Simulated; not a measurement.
## Al on the 1x1 (0001) surface of corundum (cut with top plane Al), one in a 1x1 cell, started at the site 'over Al at depth 1.0 Å'

Host crystal: corundum, with a band gap (PBE, scalar-relativistic without spin-orbit coupling).

Computed with PBE (plane waves to 420 eV, PAW).

Set-up: 21 atoms, 6.7 Å thick at the start under the adsorbate (thin: gaps and levels are the slab's own); mesh 6x6x1; 0.01 eV smearing; dipole correction on; 9 atoms held, the rest relaxed; start symmetry kept, larger cells not searched; spin-polarised, ending with about 0.1 μB a cell, a value that depends on the mesh; orders that need a larger cell were not tried, no spin-orbit, no U, no dispersion correction. The slab shows no gap over 0.04 eV on its mesh. At the end it sits over three O atoms, with the nearest host Al farther off at 2.73 Å. In PBE this state lies 0.65 eV over the lowest of the starts that converged ('top O').

The adsorption energy against an atom of fcc Al is 160 kJ/mol. The change of the step from the bottom to the top vacuum level, against the clean slab comes out as 1.23 eV and the energy released by relaxation is 1.93 eV. The height of the binding atom over the mean of the host atoms within 0.3 Å of the top one is 1.007 Å. The nearest host atoms of the binding atom is O at 2.29 Å, O at 2.29 Å, O at 2.29 Å, the largest move of a host atom is 0.64 Å and the caution comes out as the clean host was not checked against rearrangement in a larger or rattled cell. The cost comes out as around 6 core-minutes (rough).

A negative adsorption energy means that the adsorbate is more stable on the surface than in its reference.
